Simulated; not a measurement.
A computed series for YN: response to strain

Start from YN in the rock salt structure (space group Fm-3m, No. 225; a = 4.896 Å).

Strains are applied to the cell and any free atomic positions relax.

Computed with r2SCAN, PAW, 500 eV (spin-orbit coupling left out).

Notes on the quantities. energy relative to the base: free energy F; hole mass: degenerate bands, along [100].

| change | smallest direct gap | energy relative to the base | volume per atom | hole mass | electron mass |
|---|---|---|---|---|---|
| base | 0.98 eV | 0 meV/atom | 14.67 Å³ | 0.17, 1.1, 1.1 mₑ (at Γ) | 1.3 mₑ along k, 0.15 mₑ across (at X) |
| isotropic strain −3.72 % | 0.64 eV | +109 meV/atom | 13.09 Å³ | 0.17, 1.0, 1.0 mₑ (at Γ) | 1.2 mₑ along k, 0.10 mₑ across (at X) |
| isotropic strain +0.55 % | 1.02 eV | +2.1 meV/atom | 14.91 Å³ | 0.17, 1.1, 1.1 mₑ (at Γ) | 1.3 mₑ along k, 0.15 mₑ across |
| isotropic strain +0.86 % | 1.04 eV | +5.0 meV/atom | 15.05 Å³ | 0.17, 1.1, 1.1 mₑ (at Γ) | 1.3 mₑ along k, 0.16 mₑ across (at X) |

Masses are band curvatures over ±0.01 Å⁻¹ around the edge. Along k means along the line from Γ to the band edge. No phonon test of stability was made.
